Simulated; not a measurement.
Consider the energy of configuration A over configuration B. The value is E(A) − E(B).

Cell A: a slab of Al2O3 (corundum, R-3c) cut along (0001), 89 atoms, hexagonal cell of 9.62 Å (80.1 Å²), symmetry P1 within 0.02 Å, 7.6 Å thick under 17 Å of vacuum, in-plane vectors held at the crystal's; planes from bottom to top: Al4O12 | Al8 | O12 | Al4 × 2 | O12 | Al8 | H4O12 | H9, its two faces unlike (dipole correction applied); added, foreign or displaced atoms, above the top plane and within the planes: four times Al bound to 3 O at 1.70 Å; nine times H bound to 1 O at 0.98 Å; H bound to 1 O at 1.02 Å; three times H bound to 1 O at 0.97 Å; spin state with PBE: net moment 0.8 μB a cell, k-point mesh 3×3×1.
```
CELL_PARAMETERS angstrom
      9.61749     0.00000     0.00000
     -4.80874     8.32899     0.00000
      0.00000     0.00000    24.27713
ATOMIC_POSITIONS crystal
  Al 0.17220 0.33850 0.59717
  Al 0.16779 0.33496 0.35937
  Al 0.00101 0.00164 0.40069
  Al 0.16765 0.33503 0.48977
  Al 0.99992 0.00045 0.50934
  Al 0.33447 0.16834 0.41190
  Al 0.34107 0.17560 0.57936
  O  0.48498 0.16777 0.63233
  O  0.32612 0.31477 0.63254
  O  0.16411 0.00567 0.63832
  O  0.17275 0.16067 0.36455
  O  0.34197 0.01403 0.36472
  O  0.48869 0.32984 0.36441
  O  0.01442 0.33400 0.54549
  O  0.15575 0.00050 0.45399
  O  0.16763 0.17894 0.54476
  O  0.00164 0.15725 0.45385
  O  0.32251 0.49085 0.54460
  O  0.34536 0.34657 0.45378
  Al 0.15912 0.82626 0.59634
  Al 0.16778 0.83504 0.35906
  Al 0.00113 0.50155 0.40095
  Al 0.16716 0.83432 0.48954
  Al 0.00066 0.50021 0.50997
  Al 0.33445 0.66834 0.41201
  Al 0.33572 0.67053 0.58450
  O  0.49390 0.67603 0.63409
  O  0.32397 0.82939 0.63412
  O  0.17963 0.50885 0.63378
  O  0.17268 0.66094 0.36478
  O  0.34202 0.51421 0.36452
  O  0.48823 0.83020 0.36464
  O  0.01215 0.83512 0.54631
  O  0.15608 0.50102 0.45393
  O  0.16803 0.68001 0.54493
  O  0.00112 0.65715 0.45417
  O  0.31787 0.98782 0.54575
  O  0.34544 0.84668 0.45426
  Al 0.66488 0.32769 0.59751
  Al 0.66811 0.33528 0.35907
  Al 0.50118 0.00181 0.40102
  Al 0.66904 0.33591 0.48972
  Al 0.50079 0.00111 0.50983
  Al 0.83447 0.16821 0.41193
  Al 0.83648 0.16712 0.58425
  O  0.00254 0.16975 0.63379
  O  0.82899 0.32207 0.63404
  O  0.68120 0.00840 0.63337
  O  0.67256 0.16092 0.36472
  O  0.84193 0.01410 0.36451
  O  0.98867 0.33010 0.36453
  O  0.51649 0.33747 0.54357
  O  0.65624 0.00088 0.45382
  O  0.66860 0.17941 0.54484
  O  0.50112 0.15694 0.45430
  O  0.82144 0.48694 0.54522
  O  0.84591 0.34634 0.45392
  Al 0.66794 0.83449 0.59753
  Al 0.66742 0.83511 0.35949
  Al 0.50143 0.50170 0.40047
  Al 0.66796 0.83551 0.49010
  Al 0.50174 0.50404 0.50904
  Al 0.83439 0.66830 0.41181
  Al 0.82948 0.66265 0.58481
  O  0.98941 0.67254 0.63487
  O  0.82813 0.82022 0.63330
  O  0.67138 0.49828 0.63368
  O  0.67280 0.66103 0.36427
  O  0.84244 0.51427 0.36447
  O  0.98869 0.83011 0.36450
  O  0.51306 0.83522 0.54520
  O  0.65685 0.50164 0.45343
  O  0.66716 0.68026 0.54513
  O  0.50215 0.65791 0.45374
  O  0.82220 0.98871 0.54505
  O  0.84550 0.84638 0.45398
  H  0.48643 0.06650 0.63403
  H  0.43034 0.41099 0.63930
  H  0.07157 0.02822 0.63902
  H  0.48391 0.70082 0.67238
  H  0.30422 0.79390 0.67236
  H  0.21318 0.51889 0.67218
  H  0.98841 0.19271 0.67202
  H  0.80915 0.28647 0.67231
  H  0.70945 0.01833 0.67243
  H  0.99227 0.57226 0.63780
  H  0.81148 0.78786 0.67167
  H  0.71452 0.51402 0.67070
  H  0.23452 0.05919 0.66983
```

Cell B: a slab of Al2O3 (corundum, R-3c) cut along (0001), 89 atoms, hexagonal cell of 9.62 Å (80.1 Å²), symmetry P1 within 0.02 Å, 9.5 Å thick under 16 Å of vacuum, in-plane vectors held at the crystal's; planes from bottom to top: Al4O12 | Al8 | O12 | Al4 × 2 | O12 | Al8 | H6O12 | H6 | H, its two faces unlike (dipole correction applied); added, foreign or displaced atoms, above the top plane and within the planes: four times Al bound to 3 O at 1.70 Å; two times H bound to 1 O at 0.98 Å; ten times H bound to 1 O at 0.97 Å; a lone H atom above the hydroxylated face with no bond to the solid, 3.93 Å from the nearest Al (surface H and O atoms lie closer); spin state with PBE: net moment 1.0 μB a cell, k-point mesh 3×3×1.
```yaml
crystal:
  lattice:
    - [9.61749, 0.00000, 0.00000]
    - [-4.80874, 8.32899, 0.00000]
    - [0.00000, 0.00000, 25.73793]
  atoms:
    - { symbol: Al, position: [0.16621, 0.33836, 0.56547] }
    - { symbol: Al, position: [0.16899, 0.33720, 0.34099] }
    - { symbol: Al, position: [0.00211, 0.00391, 0.37891] }
    - { symbol: Al, position: [0.16888, 0.33716, 0.46366] }
    - { symbol: Al, position: [0.00166, 0.00400, 0.48148] }
    - { symbol: Al, position: [0.33536, 0.17059, 0.38935] }
    - { symbol: Al, position: [0.33070, 0.16804, 0.55243] }
    - { symbol: O, position: [0.48750, 0.17597, 0.59864] }
    - { symbol: O, position: [0.32650, 0.32382, 0.59817] }
    - { symbol: O, position: [0.17890, 0.00145, 0.60018] }
    - { symbol: O, position: [0.17364, 0.16271, 0.34477] }
    - { symbol: O, position: [0.34273, 0.01626, 0.34452] }
    - { symbol: O, position: [0.48947, 0.33244, 0.34460] }
    - { symbol: O, position: [0.01380, 0.33924, 0.51544] }
    - { symbol: O, position: [0.15679, 0.00298, 0.42907] }
    - { symbol: O, position: [0.16630, 0.18167, 0.51533] }
    - { symbol: O, position: [0.00278, 0.16018, 0.42903] }
    - { symbol: O, position: [0.32378, 0.49063, 0.51527] }
    - { symbol: O, position: [0.34568, 0.34846, 0.42889] }
    - { symbol: Al, position: [0.17371, 0.83605, 0.56315] }
    - { symbol: Al, position: [0.16866, 0.83702, 0.34013] }
    - { symbol: Al, position: [0.00206, 0.50370, 0.37874] }
    - { symbol: Al, position: [0.16928, 0.83729, 0.46263] }
    - { symbol: Al, position: [0.00244, 0.50441, 0.48124] }
    - { symbol: Al, position: [0.33557, 0.67047, 0.38936] }
    - { symbol: Al, position: [0.34156, 0.67109, 0.55193] }
    - { symbol: O, position: [0.50303, 0.68326, 0.59950] }
    - { symbol: O, position: [0.33668, 0.82946, 0.59694] }
    - { symbol: O, position: [0.19316, 0.51619, 0.60000] }
    - { symbol: O, position: [0.17366, 0.66279, 0.34464] }
    - { symbol: O, position: [0.34326, 0.51660, 0.34474] }
    - { symbol: O, position: [0.48950, 0.83218, 0.34448] }
    - { symbol: O, position: [0.01311, 0.83534, 0.51534] }
    - { symbol: O, position: [0.15737, 0.50301, 0.42901] }
    - { symbol: O, position: [0.16970, 0.68259, 0.51493] }
    - { symbol: O, position: [0.00306, 0.65996, 0.42885] }
    - { symbol: O, position: [0.32212, 0.99044, 0.51437] }
    - { symbol: O, position: [0.34649, 0.84863, 0.42867] }
    - { symbol: Al, position: [0.65816, 0.33214, 0.56378] }
    - { symbol: Al, position: [0.66869, 0.33727, 0.34043] }
    - { symbol: Al, position: [0.50216, 0.00401, 0.37853] }
    - { symbol: Al, position: [0.66850, 0.33693, 0.46283] }
    - { symbol: Al, position: [0.50199, 0.00388, 0.48117] }
    - { symbol: Al, position: [0.83550, 0.17070, 0.38928] }
    - { symbol: Al, position: [0.83395, 0.17551, 0.55176] }
    - { symbol: O, position: [0.99086, 0.18800, 0.60084] }
    - { symbol: O, position: [0.81436, 0.31999, 0.59997] }
    - { symbol: O, position: [0.67965, 0.01313, 0.59712] }
    - { symbol: O, position: [0.67379, 0.16304, 0.34439] }
    - { symbol: O, position: [0.84329, 0.01647, 0.34464] }
    - { symbol: O, position: [0.98969, 0.33227, 0.34463] }
    - { symbol: O, position: [0.51264, 0.33725, 0.51466] }
    - { symbol: O, position: [0.65759, 0.00335, 0.42853] }
    - { symbol: O, position: [0.66754, 0.18310, 0.51395] }
    - { symbol: O, position: [0.50248, 0.15966, 0.42852] }
    - { symbol: O, position: [0.82287, 0.49195, 0.51455] }
    - { symbol: O, position: [0.84629, 0.34899, 0.42868] }
    - { symbol: Al, position: [0.67011, 0.84083, 0.56359] }
    - { symbol: Al, position: [0.66887, 0.83744, 0.34025] }
    - { symbol: Al, position: [0.50217, 0.50392, 0.37891] }
    - { symbol: Al, position: [0.66901, 0.83772, 0.46276] }
    - { symbol: Al, position: [0.50188, 0.50365, 0.48155] }
    - { symbol: Al, position: [0.83541, 0.67050, 0.38926] }
    - { symbol: Al, position: [0.83496, 0.66825, 0.54954] }
    - { symbol: O, position: [0.00005, 0.66951, 0.59961] }
    - { symbol: O, position: [0.83767, 0.83319, 0.59984] }
    - { symbol: O, position: [0.68058, 0.51302, 0.59822] }
    - { symbol: O, position: [0.67375, 0.66316, 0.34470] }
    - { symbol: O, position: [0.84314, 0.51655, 0.34456] }
    - { symbol: O, position: [0.98961, 0.83232, 0.34470] }
    - { symbol: O, position: [0.51636, 0.83801, 0.51420] }
    - { symbol: O, position: [0.65729, 0.50314, 0.42877] }
    - { symbol: O, position: [0.67101, 0.68360, 0.51482] }
    - { symbol: O, position: [0.50298, 0.65960, 0.42899] }
    - { symbol: O, position: [0.82409, 0.99260, 0.51529] }
    - { symbol: O, position: [0.84651, 0.84894, 0.42897] }
    - { symbol: H, position: [0.48862, 0.07521, 0.60207] }
    - { symbol: H, position: [0.30909, 0.28039, 0.63297] }
    - { symbol: H, position: [0.06675, 0.97415, 0.59964] }
    - { symbol: H, position: [0.50028, 0.58043, 0.60213] }
    - { symbol: H, position: [0.32883, 0.79040, 0.63203] }
    - { symbol: H, position: [0.10677, 0.53895, 0.60548] }
    - { symbol: H, position: [0.97227, 0.08115, 0.60774] }
    - { symbol: H, position: [0.90377, 0.42850, 0.60348] }
    - { symbol: H, position: [0.71969, 0.04395, 0.63210] }
    - { symbol: H, position: [0.99432, 0.71102, 0.63342] }
    - { symbol: H, position: [0.79140, 0.78118, 0.63269] }
    - { symbol: H, position: [0.71798, 0.51108, 0.63295] }
    - { symbol: H, position: [0.08077, 0.85425, 0.71090] }
```

Plane-wave PAW calculations with the program, its default PAW set, cutoff 420 eV, 500 eV for r2SCAN. The structures are at rest with PBE, within the held lattices; other levels are single points on them. HSE06 runs on coarser k-point meshes, mended by the PBE difference between the two meshes. Neutral cells; Fermi-Dirac smearing of at most 0.05 eV in the solids, energies taken to zero width. The lattices are those relaxed with PBE, so at other levels the solids can be strained, which adds to the spread. Larger cells are relaxed from a start prepared with the learned potential CHGNet, on a coarser mesh till forces fall under 0.03 eV/Å, which some starts already meet. A dispersion term (D3(BJ), or D4 for r2SCAN) was computed beside these levels and is taken off wherever the name lacks it. The PAW files were made for PBE and serve at the other functionals too. Space groups of crystals are read within 0.01 Å. Static lattices, no vibrational contributions. Cells are local rest points, mostly with their start's symmetry. No search over spin orders was made beyond those shown. Values are for these cell sizes. The state moves with the level: A has a net moment of 1.0 μB with r2SCAN and 0.8 μB with PBE. The state moves with the level: A has a net moment of 1.0 μB with r2SCAN+D4 and 0.8 μB with PBE. The state moves with the level: A has a net moment of 0.9 μB with HSE06 and 0.8 μB with PBE. The state moves with the level: A has a net moment of 0.9 μB with HSE06+D3(BJ) and 0.8 μB with PBE.

Levels: PBE, RPBE, r2SCAN, r2SCAN+D4, HSE06, HSE06+D3(BJ).

### Question
Do the levels agree on which is lower?

### Answer
too close to call: PBE (0.01); B: RPBE (0.09), r2SCAN (0.16), r2SCAN+D4 (0.16), HSE06 (0.24), HSE06+D3(BJ) (0.25) (values in eV; within 0.05 eV of zero counts as too close to call). The levels shown span 0.24 eV, from PBE (0.01) to HSE06+D3(BJ) (0.25).
